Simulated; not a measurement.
Cost and result by functional for the adsorption energy of O on the 1x1 (10-10) surface of wurtzite AlN (cut with top plane Al + N), one in a 2x1 cell, started at the site 'hollow Al-Al-N-N', in the program (plane waves, PAW). Single points on the PBE structure, on one kind of machine; costs are rough ratios of the slab run's core time (references not counted) to the cheapest single point. r2SCAN's cost holds its higher cutoff (500 against 420 eV). Differences are taken against r2SCAN for comparison alone: no measured value is at hand, so the table doesn't rank accuracy. The points keep PBE's geometry, so the relaxation of a polaron and the settling of charge on one site are left out.

Slab: 33 atoms, 8.9 Å thick at the start under the adsorbate (thin: gaps and levels are the slab's own); k 3x4x1, smearing 0.01 eV, dipole-corrected; 16 atoms held, the rest relaxed; symmetry of the start imposed; spin-polarised, no spin-orbit, no U, no dispersion correction. The starting moment vanished. At the end it is bonded to Al + N. In PBE it is, or lies within 0.03 eV of, the lowest of the starts that converged. These notes are the PBE run's. r2SCAN: The program's check for a lower electronic state was not made. Adsorption energies are against ½ O2(g). A negative adsorption energy means that the adsorbate is more stable on the surface than in its reference.

```csv
functional,relative cost,adsorption energy (eV),less r2SCAN (eV)
RPBE,1,-0.75,0.22
r2SCAN,2,-0.97,0.00
PBE (the relaxed run's value),–,-0.92,0.05
```

The values span 0.22 eV, while the single points' costs differ by a factor of roughly 2. Differences are of unrounded values.

The program is a quantum-chemistry and plane-wave code.
